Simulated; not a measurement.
# Point defects in BaZrO3

Start from a 20-atom supercell of BaZrO3 in the cubic perovskite structure (space group Pm-3m, No. 221; a = 4.227 Å) at its relaxed geometry.

One neutral defect a cell, atoms relaxed at fixed cell.

Method: PBE (PAW, no SOC).

| variant | gap of the supercell | energy gained by relaxation | pressure |
|---|---|---|---|
| perfect supercell | 3.18 eV | – | 0.0 GPa |
| O on a Zr site (antisite), symmetric start | zero | 0.20 eV | -1.2 GPa |
| Na on a Ba site | zero | – | -1.1 GPa |
| Se on a O site, symmetric start | 2.48 eV | 3.01 eV | 12.1 GPa |
| S on a O site, symmetric start | 2.63 eV | 1.78 eV | 9.0 GPa |

BaZrO3 itself is non-magnetic; the defect cells were run spin-polarised, and their magnetic state is the one reached from the starting moments. The cell is small, so the values are those of an ordered compound at a high defect concentration; dilute-limit values will differ. The mesh was chosen for an insulator and is coarse for the two gapless cases. Defects with a symmetric start kept the site's symmetry and may sit on a saddle; the others started slightly shaken. Starting moments died away, wholly or in part, for O on a Zr site (antisite), Se on a O site and S on a O site. That is expected for Se and S, which are isovalent with O and leave a gap; for the antisite another magnetic solution may exist.
